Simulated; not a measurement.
## PBE against r2SCAN: W, tensor shear ε_xz = +2.32 %

The parent structure is W in the bcc (W type) structure (space group Im-3m, No. 229; a = 3.184 Å; relaxed with 0.1 eV smearing). Axes: x, y, z lie along the cube axes.

(Cell as relaxed with PBE.)

Levels (PAW): PBE (420 eV, no spin-orbit coupling); r2SCAN (500 eV, spin-orbit coupling left out).

Each level relaxes its own structure.

```json
[
 {"base": "volume per atom", "PBE": "16.14 Å³", "r2SCAN": "15.91 Å³"},
 {"base": "lattice parameter a", "PBE": "3.184 Å", "r2SCAN": "3.169 Å"},
 {"base": "band gap", "PBE": "zero", "r2SCAN": "zero"}
]
```

The change: a pure shear with ε_xz = ε_zx = 0.0232, atoms relaxed at fixed cell.

| quantity | PBE | r2SCAN |
|---|---|---|
| shortest interatomic distance | 2.715 Å | [?] |
| stress (xx, yy, zz, yz, xz, xy; compression positive) | (0.5, 0.7, 0.5, 0.0, -6.6, 0.0) GPa | [?] |
| energy relative to the base (free energy F) | +15 meV/atom | [?] |
| band gap | zero | [?] |

Predict the r2SCAN column.


- shortest interatomic distance, r2SCAN: 2.702 Å
- stress (xx, yy, zz, yz, xz, xy; compression positive), r2SCAN: (0.4, 0.7, 0.4, 0.0, -7.1, 0.0) GPa
- energy relative to the base (free energy F), r2SCAN: +16 meV/atom
- band gap, r2SCAN: zero

PBE's shortest interatomic distance lies 0.013 Å above r2SCAN's (0.5 %); PBE's energy relative to the base lies 0.8 meV/atom below r2SCAN's; the two agree on the band gap. Neither level is exact; r2SCAN is the comparison here, not a measurement.

The cells carry an imposed strain or load. Stability against distortions was not tested. The final runs are not spin-polarised.
